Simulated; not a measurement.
This concerns the formation energy of AlN (rock salt, Fm-3m) from the elements. Reaction: Al (fcc) + 1/2 N2 (gas) → AlN (rock salt). Negative: the products are lower in energy. The value is per atom of the solid.

AlN (rock salt, Fm-3m), 6 atoms in the cell; this is a structure built by hand that this text hasn't matched to a measured one, k-point mesh 12×12×6 on the run's own vectors.
```xyz
6
Lattice="2.8534 0.0000 0.0000 -1.4267 2.4711 0.0000 0.0000 0.0000 6.9894" Properties=species:S:1:pos:R:3 pbc="T T T"
Al     1.9023     0.0000     4.6596
Al    -0.9511     1.6474     2.3298
Al     0.4756     0.8237     0.0000
N      1.9022     0.0000     1.1649
N      1.9023     1.6474     5.8245
N      0.4756     0.8237     3.4947
```

Al (fcc, Fm-3m), 1 atom in the cell, k-point mesh 26×26×26 on the run's own vectors. Conventional cell: a = b = c = 3.983 Å, α = β = γ = 90.00°.

An isolated N2 molecule (singlet) in a box of 11 × 11 × 13 Å.

All numbers come from an electronic-structure code, plane waves with PAW, the program's default PAW set, cutoff 420 eV, 500 eV for r2SCAN. The structures are at rest with PBE+D3(BJ); other levels are single points on them. HSE06 runs on coarser k-point meshes, mended by the PBE difference between the two meshes. Some cells are metallic or hold partly filled levels, where a hybrid on a coarse mesh is less sure. Neutral cells; Fermi-Dirac smearing of at most 0.10 eV in the solids, energies taken to zero width. The lattices are those relaxed with PBE+D3(BJ), so at other levels the solids can be strained, which adds to the spread. A dispersion term (D3(BJ), or D4 for r2SCAN) was computed beside these levels and is taken off wherever the name lacks it. Nuclei at rest; no vibrational terms. The structures are the rest points that the relaxations reached, not proven lowest.

**Question.** What is the computed value (PBE+D3(BJ))?

**Answer.** -1.36 eV/atom, for Al (fcc) + 1/2 N2 (gas) → AlN (rock salt).

**Question.** List the value at the remaining levels and say how far they part.

**Answer.** 
```tsv
Level	value (eV/atom)	less PBE+D3(BJ)
PBE	-1.20	0.16
r2SCAN+D4	-1.54	-0.18
HSE06	-1.37	-0.01
```

The levels shown span 0.34 eV/atom, from r2SCAN+D4 (-1.54) to PBE (-1.20).
